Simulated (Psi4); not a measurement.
Psi4 1.11, M06-2X/def2-svp: Ti(Br)2(I)2 ([Br][Ti]([Br])([I])[I]), 5 atoms. The geometry is a generated start, not checked to be a minimum at this level.

task: gradient
method: m06-2x
basis: def2-svp
memory: 7 GB
scf_type: df (default)
guess: auto, which took SAD (default)
diis_max_vecs: 10 (default)
scf_initial_accelerator: adiis (default)
e_convergence: 1e-08 (default)
d_convergence: 1e-08 (default)
effective core potentials: those of the basis set, past Kr
basis functions (reference run): 147
grid points (reference run): 917746

```xyz
5

Ti     0.0114    -0.0025     0.0047
Br     1.9076    -0.5449    -1.2748
Br     0.7739     0.3465     2.1986
I     -1.0303     2.2347    -0.9089
I     -1.6626    -2.0338    -0.0196
```
Charge 0, spin multiplicity 1.

Differences are taken against the run with dft_radial_points = 200, dft_spherical_points = 974, dft_pruning_scheme = none (default); no run here is proven converged. Each setting ran once; only counts and results are compared.

Settings tried, all else as in the reference:
- dft_radial_points = 25, dft_spherical_points = 50
- dft_radial_points = 99, dft_spherical_points = 590, dft_pruning_scheme = robust
- dft_radial_points = 75 (default), dft_spherical_points = 302 (default), dft_pruning_scheme = treutler
- dft_radial_points = 150, dft_spherical_points = 770
- dft_radial_points = 75 (default), dft_spherical_points = 302 (default), dft_pruning_scheme = robust
- dft_radial_points = 99, dft_spherical_points = 590, dft_pruning_scheme = treutler
- dft_radial_points = 99, dft_spherical_points = 590
- dft_radial_points = 35, dft_spherical_points = 110
- dft_radial_points = 75 (default), dft_spherical_points = 302 (default)
- dft_radial_points = 75 (default), dft_spherical_points = 434

Task: Which settings reproduce the reference to 1.0 meV/atom in energy, 10 meV/Å in forces (largest component)?

Result: Within it: dft_radial_points = 150, dft_spherical_points = 770; dft_radial_points = 99, dft_spherical_points = 590, dft_pruning_scheme = robust; dft_radial_points = 99, dft_spherical_points = 590. Outside: dft_radial_points = 99, dft_spherical_points = 590, dft_pruning_scheme = treutler; dft_radial_points = 75 (default), dft_spherical_points = 302 (default), dft_pruning_scheme = treutler; dft_radial_points = 75 (default), dft_spherical_points = 302 (default); dft_radial_points = 75 (default), dft_spherical_points = 302 (default), dft_pruning_scheme = robust; dft_radial_points = 75 (default), dft_spherical_points = 434; dft_radial_points = 25, dft_spherical_points = 50; dft_radial_points = 35, dft_spherical_points = 110.

| setting | grid points | energy against the reference | difference in forces (largest component) |
|---|---|---|---|
| the reference | 917746 | — | — |
| dft_radial_points = 150, dft_spherical_points = 770 | 545919 | −0.18 meV/atom | 4.4 meV/Å |
| dft_radial_points = 99, dft_spherical_points = 590, dft_pruning_scheme = robust | 226770 | +0.52 meV/atom | 4.5 meV/Å |
| dft_radial_points = 99, dft_spherical_points = 590 | 277360 | +0.52 meV/atom | 4.5 meV/Å |
| dft_radial_points = 99, dft_spherical_points = 590, dft_pruning_scheme = treutler | 197322 | +4.4 meV/atom | 46 meV/Å |
| dft_radial_points = 75 (default), dft_spherical_points = 302 (default), dft_pruning_scheme = treutler | 79261 | −16 meV/atom | 110 meV/Å |
| dft_radial_points = 75 (default), dft_spherical_points = 302 (default) | 108727 | −20 meV/atom | 68 meV/Å |
| dft_radial_points = 75 (default), dft_spherical_points = 302 (default), dft_pruning_scheme = robust | 87973 | −20 meV/atom | 68 meV/Å |
| dft_radial_points = 75 (default), dft_spherical_points = 434 | 155698 | −21 meV/atom | 59 meV/Å |
| dft_radial_points = 25, dft_spherical_points = 50 | 6117 | −72 meV/atom | 520 meV/Å |
| dft_radial_points = 35, dft_spherical_points = 110 | 18707 | +460 meV/atom | 1100 meV/Å |

Total energies are compared; such shifts often cancel in part in energy differences. The gradients leave out the derivatives of the grid weights. No test of the SCF solution's stability was run. Also tried and not ranked: dft_radial_points = 50, dft_spherical_points = 194 (possibly another state). The tolerance is a choice made for this comparison.
